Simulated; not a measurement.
The reference is ZnS in the wurtzite structure (space group P6_3mc, No. 186; a = 3.845 Å, c = 6.306 Å). Axes: x lies along a and z along c of the hexagonal cell.

(Cell as relaxed with PBE.)

Levels (PAW, earlier PAW set): PBE (420 eV, without spin-orbit coupling); PBEsol (420 eV, without spin-orbit coupling).

Each level relaxes its own structure.

```csv
base,PBE,PBEsol
volume per atom,20.19 Å³,19.23 Å³
lattice parameter a,3.845 Å,3.782 Å
band gap,2.07 eV,2.15 eV
```

The change: a free-standing slab of 4 layers (16 atoms, 4 a layer) is cut normal to the y axis, with 15 Å of vacuum and the in-plane cell held at bulk.

| quantity | PBE | PBEsol |
|---|---|---|
| band gap | 2.18 eV | 2.23 eV |
| excess energy per area of both faces (slab less bulk energy over the cell's area: twice a surface energy) | 0.76 J/m² | 0.96 J/m² |
| shift of the gap caused by the change | +0.10 eV | +0.08 eV |
| shortest interatomic distance | 2.223 Å | 2.197 Å |
| valence-band top at Γ (three highest levels, from the VBM) | 0.00, -0.10, -0.22 eV | 0.00, -0.11, -0.26 eV |

PBE's band gap lies 0.05 eV below PBEsol's; PBE's excess energy per area of both faces lies 0.20 J/m² below PBEsol's; PBE's shift of the gap caused by the change lies 0.027 eV above PBEsol's; PBE's shortest interatomic distance lies 0.026 Å above PBEsol's (1.2 %). Neither level is exact; PBEsol is the comparison here, not a measurement.

The excess energy carries the mismatch between the slab's and the bulk's meshes. Semilocal Kohn–Sham gaps tend to fall short of experiment. Whether these cells are dynamically stable was not tested.
